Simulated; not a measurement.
Start from Ge in the diamond structure (space group Fd-3m, No. 227; a = 5.762 Å).

The other end (x = 1) is Sn in the diamond structure (space group Fd-3m, No. 227): 36.85 Å³/atom, gap zero.

Method: Kohn–Sham DFT with the PBE functional, run with PAW and 420 eV plane waves, without spin-orbit coupling.

Base values:

- Shortest interatomic distance: 2.495 Å

It is then changed as follows: a fraction x = 0.667 of the Ge sites is given to Sn, ordered in a cell of 6 atoms (starting symmetry P-3m1) and fully relaxed.

Tabulated Pauling electronegativity and covalent radius: Ge 2.01, 1.20 Å; Sn 1.96, 1.39 Å.

Starting cell:

```xyz
6
Lattice="-3.1925 0.0000 -3.1925 3.1925 -3.1925 0.0000 -6.3850 -6.3850 6.3850" Properties=species:S:1:pos:R:3 pbc="T T T"
Ge    -6.3850    -6.3850     3.1925
Sn    -3.1925    -3.1925     3.1925
Sn     0.0000    -3.1925     0.0000
Ge    -4.7888    -4.7888     4.7888
Sn    -1.5963    -4.7888     1.5963
Sn    -1.5963    -1.5963    -1.5963
```

Q: What does the calculation give for the mixing energy after the change?

A: The mixing energy amounts to +0.09 eV/atom (to 0.01 eV only: unlike meshes or grids).

Q: How does this affect the shortest interatomic distance?

A: The shortest interatomic distance increases by 0.1926 Å (2.495 Å → 2.687 Å).

Each cell is one ordered arrangement of few atoms, which overstates ordering effects compared with a random alloy. No phonon test of stability was made. The final runs are not spin-polarised. The zero or small gap of Ge can change with the level of theory.
